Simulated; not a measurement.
Step 1 of the relaxation of C vacancy + C vacancy + Se interstitial in diamond, charge −2: positions (Å) and forces (eV/Å). The numbers are results of PBE, PAW (plane waves to 420 eV), not measurements. 2×2×2 shifted k-points, no spin polarisation. The relaxation began from the geometry relaxed at the charge before, with small random moves.

```
63
Lattice="7.1431 0.0000 0.0000 0.0000 7.1431 0.0000 0.0000 0.0000 7.1431" Properties=species:S:1:pos:R:3:forces:R:3 pbc="T T T"
C     -0.1213     1.8129     1.8501    1.0194    1.2552   -0.1832
C      0.8482     2.6434     2.6566    0.2557    0.3477    0.2541
C      1.8091    -0.1559     1.7982    1.1852    1.9819    2.1156
C      1.8116     1.8495    -0.1168    2.5466   -0.2748    0.7431
C      2.6783     0.9066     2.6514   -0.5958   -2.6203   -0.3228
C      2.6817     2.6295     0.8740   -1.4704    1.9160   -1.3258
C     -0.0155     0.0326     3.5846    0.8633   -1.0673    0.2409
C      0.0190     1.8033     5.3113   -0.6304    1.4015    0.1571
C      0.9178     0.9201     4.4624   -0.5237   -1.1153   -0.5381
C      0.9319     2.6925     6.2021   -0.9687    0.7345   -0.0505
C      1.8167     0.0290     5.3270    0.8216   -1.6400    0.4034
C      1.7955     1.7472     3.5315   -0.7372    1.5208    0.3661
C      2.7407     0.9159     6.2246   -1.5276    0.2343   -0.0676
C      2.6786     2.6747     4.4334    0.0820    0.0612    0.1935
C      0.0031     3.5486    -0.0046    0.0402    0.9562   -0.5722
C     -0.0316     5.3162     1.8379    1.1695    0.2642   -0.8093
C      0.9068     4.4498     0.8535   -0.3180   -0.3613    1.6814
C      0.8978     6.2140     2.7418   -0.1667    0.2241   -1.6527
C      1.7518     3.5263     1.7755    0.9166    0.3814   -0.4170
C      1.8650     5.3210     0.0056   -1.6156    0.3157   -1.1061
C      2.6820     4.4424     2.6714   -0.6365   -0.0409   -0.1216
C      2.7134     6.1946     0.9264   -0.1052    0.5499   -0.6404
C     -0.0019     3.5735     3.5724    0.1499   -0.0275   -0.0274
C      0.0349     5.3728     5.3522    0.1574   -0.2864    0.8961
C      0.9023     4.4641     4.4595   -0.0036   -0.1294   -0.0011
C      0.9978     6.2166     6.2230    0.2929   -0.6722   -1.2908
C      1.7966     3.5858     5.3334   -0.0961    0.0109   -0.1923
C      1.7953     5.3381     3.5787   -0.0461   -0.0249    0.4954
C      2.7068     4.4555     6.2417    0.1542   -0.1607    0.0299
C      2.7095     6.2478     4.4449   -0.4881    0.6419    0.2393
C      3.5775     0.0251     0.0267    0.1251   -1.3478   -0.7570
C      3.5304     1.7946     1.7478    1.4977   -1.3105    1.2208
C      4.4622     0.8709     0.9141    0.2635    0.9907   -0.8126
C      4.4432     2.6735     2.6682    0.1780    0.4298   -0.2394
C      5.3486    -0.0322     1.8323   -0.1105    0.7099   -0.3000
C      5.3154     1.8404    -0.0414    1.4593   -1.3076    0.8581
C      6.2209     0.9344     2.7190   -0.3778   -1.4037   -0.2919
C      6.2360     2.6879     0.9010   -0.9349    0.4439    0.1588
C      3.5828    -0.0058     3.5694   -0.1298    0.7777   -0.3983
C      3.5872     1.8013     5.3342    0.4136   -0.3161    0.0078
C      4.4709     0.9103     4.4599    0.1391   -0.8357   -0.1302
C      4.4597     2.7020     6.2387   -0.4227    0.4827    0.0611
C      5.3940     0.0104     5.3470   -0.7219    1.0253    1.0041
C      5.3415     1.8028     3.5780   -0.4226   -0.1203    0.2174
C      6.2326     1.0246     6.1776   -1.6869   -1.4855   -0.5236
C      6.2481     2.7087     4.4444    0.5373   -0.1564    0.2415
C      3.5790     3.5808    -0.0118    0.1302   -0.3861    0.4700
C      3.5861     5.3344     1.7888    0.2589   -0.2921    0.2182
C      4.4663     4.4665     0.9035    0.0219    0.1141   -0.5933
C      4.4537     6.2396     2.6949    0.2387    0.3086    0.2635
C      5.3347     3.5896     1.7939    0.4618   -0.3788   -0.5288
C      5.3683     5.4151     0.0234    0.4529   -1.8637    0.5352
C      6.2498     4.4518     2.6974   -0.2298   -0.3836    0.1798
C      6.2318     6.1863     1.0114   -1.2737    0.4364   -0.6565
C      3.5743     3.5699     3.5582   -0.1456   -0.0837    0.2608
C      3.5984     5.3688     5.3538   -0.4212   -0.3084    0.2889
C      4.4761     4.4697     4.4688   -0.0864    0.0538   -0.2430
C      4.4671     6.2428     6.2661    0.8620    1.6785   -0.0914
C      5.3667     3.5967     5.3637   -0.1712   -0.3029   -0.3561
C      5.3640     5.3673     3.5854   -0.0286   -0.5870   -0.0328
C      6.2392     4.4790     6.2453    1.0790    0.4063    0.6541
C      6.2573     6.2344     4.4792    0.4137    1.4485   -0.1267
Se     0.4794     0.4663     0.4270   -1.0937   -0.8128    0.9450
```

The cell's energy here lies 1.26 eV above the relaxed end, reached after 4 steps.
